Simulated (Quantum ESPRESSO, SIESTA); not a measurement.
# One structure in several programs: WS2 (P6_3/mmc, 6 atoms in the cell)

Self-consistent single point.

```
WS2
1.0
    1.57500    -2.72798     0.00000
    1.57500     2.72798     0.00000
    0.00000     0.00000    12.32000
W S
2 4
Direct
  0.33333   0.66667   0.25000
  0.66667   0.33333   0.75000
  0.33333   0.66667   0.87800
  0.66667   0.33333   0.37800
  0.66667   0.33333   0.12200
  0.33333   0.66667   0.62200
```

Shared settings, as Quantum ESPRESSO writes them: occupations = smearing; smearing = fd; degauss = 0.00147 Ry; K_POINTS = automatic 7 7 2 0 0 0. Potentials and cutoffs stand in the table.

```json
[
 {"code": "SIESTA", "model": "GGA PBE+U, numerical atomic orbitals DZP, PseudoDojo PBE standard norm-conserving potentials (rewritten from UPF to PSML)", "pressure (GPa)": "4.85", "largest force (eV/Å)": "0.331", "cutoff": "grid 350 Ry"},
 {"code": "Quantum ESPRESSO", "model": "PBE+U, SSSP 1.1.2 efficiency (PBE) pseudopotentials", "pressure (GPa)": "4.07", "largest force (eV/Å)": "0.087", "cutoff": "40 Ry"}
]
```

Hubbard term: ortho-atomic; U W-5d 6 eV.

On SIESTA's run: spin-orbit coupling is off. Spin polarisation is off. The U value is a test value, and with U on an open shell several self-consistent states can exist.

The spread over the programs that give each value: pressure within 0.78 GPa; largest force within 0.244 eV/Å.

SIESTA uses small atom-centred bases, whose incompleteness enters pressures, forces and empty levels differently from a plane-wave cutoff. The same U acts on different projectors in each program, which moves gaps, moments and pressures.

This mesh misses zone-boundary points where a band edge of such crystals can lie, so no gaps are given.

The starting cell has typed, rounded lattice constants, without a prior relaxation at this level.

Left out of this page: unnamed code (on a method kept out of this collection); Elk (not drawn, or without a comparable value).
